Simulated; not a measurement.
Cell of (BaO)6/(MgSe)6 rock salt (001) superlattice on BaO, relaxed at this level with a, b, angles of the cell held:

```yaml
crystal:
  lattice:
    - [3.94120, 0.00000, 0.00000]
    - [0.00000, 3.94120, 0.00000]
    - [0.00000, 0.00000, 33.28775]
  atoms:
    - { symbol: Ba, position: [0.00000, 0.00000, 0.00241] }
    - { symbol: O, position: [0.50000, 0.50000, 0.99549] }
    - { symbol: Ba, position: [0.50000, 0.50000, 0.08621] }
    - { symbol: O, position: [0.00000, 0.00000, 0.08883] }
    - { symbol: Ba, position: [0.00000, 0.00000, 0.16948] }
    - { symbol: O, position: [0.50000, 0.50000, 0.16754] }
    - { symbol: Ba, position: [0.50000, 0.50000, 0.25360] }
    - { symbol: O, position: [0.00000, 0.00000, 0.25554] }
    - { symbol: Ba, position: [0.00000, 0.00000, 0.33686] }
    - { symbol: O, position: [0.50000, 0.50000, 0.33424] }
    - { symbol: Ba, position: [0.50000, 0.50000, 0.42067] }
    - { symbol: O, position: [0.00000, 0.00000, 0.42758] }
    - { symbol: Mg, position: [0.00000, 0.00000, 0.49612] }
    - { symbol: Se, position: [0.50000, 0.50000, 0.50980] }
    - { symbol: Mg, position: [0.50000, 0.50000, 0.59094] }
    - { symbol: Se, position: [0.00000, 0.00000, 0.58647] }
    - { symbol: Mg, position: [0.00000, 0.00000, 0.66879] }
    - { symbol: Se, position: [0.50000, 0.50000, 0.67136] }
    - { symbol: Mg, position: [0.50000, 0.50000, 0.75429] }
    - { symbol: Se, position: [0.00000, 0.00000, 0.75172] }
    - { symbol: Mg, position: [0.00000, 0.00000, 0.83214] }
    - { symbol: Se, position: [0.50000, 0.50000, 0.83661] }
    - { symbol: Mg, position: [0.50000, 0.50000, 0.92696] }
    - { symbol: Se, position: [0.00000, 0.00000, 0.91328] }
```

All values below come from PBE (plane waves to 420 eV, PAW). Spin–orbit coupling is left out. Its k-point mesh 6×6×1, Fermi–Dirac width 0.01 eV.

**Question.** Give the plane-averaged electrostatic potential energy of an electron along the normal (the smooth PAW potential), about its mean over the cell.

**Answer.** (z (Å), V (eV)): (0.000, -7.40); (0.592, -2.17); (1.184, 2.62); (1.627, 3.04); (2.219, -1.35); (2.811, -8.07); (3.403, -3.88); (3.995, 3.09); (4.438, 3.42); (5.030, -2.39); (5.622, -8.22); (6.214, -2.31); (6.805, 2.95); (7.249, 3.05); (7.841, -1.92); (8.433, -8.19); (9.025, -2.86); (9.616, 3.32); (10.060, 3.22); (10.652, -3.44); (11.244, -8.18); (11.836, -1.68); (12.427, 2.97); (12.871, 2.75); (13.463, -1.91); (14.055, -7.34); (14.647, -2.28); (15.238, 4.80); (15.682, 4.50); (16.274, -2.94); (16.866, -3.25); (17.458, 2.08); (17.901, 6.27); (18.493, 6.62); (19.085, 0.30); (19.677, -4.81); (20.269, 1.84); (20.712, 6.43); (21.304, 5.74); (21.896, -2.13); (22.488, -3.94); (23.080, 3.18); (23.523, 7.00); (24.115, 5.26); (24.707, -1.99); (25.299, -4.11); (25.890, 3.97); (26.334, 6.87); (26.926, 4.39); (27.518, -3.97); (28.110, -1.82); (28.701, 5.04); (29.145, 7.42); (29.737, 3.62); (30.329, -1.35); (30.921, -4.82); (31.512, 3.35); (31.956, 5.06); (32.548, 0.84); (33.140, -7.18)
